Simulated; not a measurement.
## A computed series for Ti3Al: response to strain

Base system: Ti3Al (space group P6_3/mmc, No. 194; a = 5.755 Å, c = 4.655 Å). Axes: x lies along a and z along c of the hexagonal cell.

Strains are applied to the cell and any free atomic positions relax; under biaxial strain the out-of-plane vector relaxes too; under stress the whole cell relaxes.

Method: DFT with PBE, PAW potentials and a 420 eV plane-wave cutoff, no spin-orbit coupling, earlier PAW set.

Notes on the quantities. energy relative to the base: free energy F; pressure: mean of the normal stresses, compression positive.

```csv
case,energy relative to the base,pressure,shortest interatomic distance
base,0 meV/atom,0.0 GPa,2.824 Å
"biaxial strain +0.48 %, plane normal [001], relaxed out of plane",+0.6 meV/atom,-0.7 GPa,2.838 Å
"biaxial strain +0.71 %, plane normal [001], relaxed out of plane",+1.2 meV/atom,-1.1 GPa,2.841 Å
"biaxial strain +2.13 %, plane normal [001], relaxed out of plane",+10 meV/atom,-3.0 GPa,2.838 Å
"biaxial strain +2.51 %, plane normal [001], relaxed out of plane",+14 meV/atom,-3.4 GPa,2.837 Å
"biaxial strain +3.09 %, plane normal [001], relaxed out of plane",___,___,___
isotropic strain −2.87 %,+48 meV/atom,11.8 GPa,2.742 Å
uniaxial strain ε_yy = −4.87 %,+26 meV/atom,6.3 GPa,2.742 Å
"uniaxial stress, 8 GPa compression along z",+19 meV/atom,–,2.772 Å
```

Q: Complete the table.

A: 
- biaxial strain +3.09 %, plane normal [001], relaxed out of plane, energy relative to the base: +21 meV/atom
- biaxial strain +3.09 %, plane normal [001], relaxed out of plane, pressure: -4.0 GPa
- biaxial strain +3.09 %, plane normal [001], relaxed out of plane, shortest interatomic distance: 2.835 Å

Beyond what the load breaks, stability against distortions was not tested. The final runs are not spin-polarised.
